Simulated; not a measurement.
Worked example: self-consistent single point of BiTeBr (P3m1, 3 atoms in the cell) in the unnamed code.

Level of theory: PBEsol, default PAW files made with PBE (plane waves; the unnamed code).

```
CELL_PARAMETERS angstrom
      4.29670     0.00000     0.00000
     -2.14835     3.72105     0.00000
      0.00000     0.00000     6.78735
ATOMIC_POSITIONS crystal
  Bi 0.00000 0.00000 0.01352
  Te 0.33333 0.66667 0.26093
  Br 0.66667 0.33333 0.73292
```

Reference input (self-consistent single point, DFT, PBEsol, plane waves, default PAW files made with PBE): basis.ecutwfc = 420 eV; kpoints.mp_grid.grid = 7 7 4; hamiltonian.xc = pbesol; hamiltonian.pseudopotentials = {kind: paw} (the program's default PAW files); scf.occupations.method = fermi_dirac; scf.occupations.width = 0.01 eV. This run's input differs from it in these lines:

Unnamed-code input:
```diff
@@ -13,3 +13,3 @@
 kpoints:
-  mp_grid: { grid: [7, 7, 4] }
+  mp_grid: { grid: [6, 6, 3] }
 hamiltonian:
```

Log, with long lists cut:

```
SCF iter   1: F=—  HF=-21881.377206 eV  |F-HF|=—  |Δ(HF+E_count)|=         —  Δρ=1.88e-3  dr2=7.37e-3  ethr=1.77e-3  ⟨swp⟩=8.0  Hψ=2077  notcnv=0
all-band conjugate gradients solve this SCF's bands
preconditioner: auto → Resta (q_TF=auto, 2.291 Å⁻¹)
SCF iter   2: F=—  HF=-21881.373818 eV  |F-HF|=—  |Δ(HF+E_count)|=   3.39e-3  Δρ=9.71e-4  dr2=9.62e-4  ethr=1.94e-5  ⟨swp⟩=3.0  Hψ=869  notcnv=0
   [... lines left out ...]
SCF iter   4: F=—  HF=-21881.374102 eV  |F-HF|=—  |Δ(HF+E_count)|=   1.04e-4  Δρ=1.15e-4  dr2=2.26e-5  ethr=4.14e-7  ⟨swp⟩=2.0  Hψ=550  notcnv=0
SCF iter   5: F=—  HF=-21881.374134 eV  |F-HF|=—  |Δ(HF+E_count)|=   3.19e-5  Δρ=2.29e-5  dr2=8.66e-7  ethr=5.95e-8  ⟨swp⟩=2.0  Hψ=546  notcnv=0
SCF iter   6: F=—  HF=-21881.374136 eV  |F-HF|=—  |Δ(HF+E_count)|=   1.94e-6  Δρ=8.28e-6  dr2=1.40e-7  ethr=2.63e-10  ⟨swp⟩=8.1  Hψ=2172  notcnv=0
SCF iter   7: F=-21881.374136 eV  HF=-21881.374136 eV  |F-HF|=2.23e-8  |Δ(HF+E_count)|=   2.35e-7  Δρ=2.79e-6  dr2=1.76e-8  ethr=2.63e-10  ⟨swp⟩=5.9  Hψ=1652  notcnv=0
SCF 1 converged in 7 iterations: F = -21881.374136 eV  dr2 = 1.76e-8
Free energy (F): -21881.374136 eV
Internal energy: -21881.374136 eV  (E = F + TS)
E sigma→0 (E₀):  -21881.374136 eV
Fermi energy:    6.192469 eV
--- Forces (eV/Å), atoms counted from 1 ---
  atom   1  Bi    -0.00000000    -0.00000000    -0.50482997
  atom   2  Te     0.00000000    -0.00000000     0.32019532
  atom   3  Br     0.00000000     0.00000000     0.18465349
--- Stress (GPa, compression-positive) ---
       -0.468506      -0.000000      -0.000000
       -0.000000      -0.468506       0.000000
       -0.000000       0.000000      -0.321838
  P = ⅓ Tr σ = -0.4196 GPa (-4.196 kbar)
  The stress holds the Pulay correction. Without it, at fixed plane waves, as pw.x and ABINIT print it: P = -0.4418 GPa
```

The run converged in 7 iterations. Against the reference run the free energy stays essentially unchanged (within 1 meV/atom), the pressure stays at -0.42 GPa, the largest force goes from 0.515 to 0.505 eV/Å and the gap on the mesh goes from 1.196 to 1.359 eV.

The starting cell comes from a database of computed structures (which also holds hypothetical and non-ambient phases and stackings), without a prior relaxation at this level. Its lattice was rescaled by up to half a per cent. One atom was moved a little off its site on purpose. Spin-orbit coupling is off. The unnamed code's pressure includes its estimate of the finite-basis (Pulay) stress. Another mesh or the band path of this cell gives a smaller gap, so this value is not converged in the mesh.
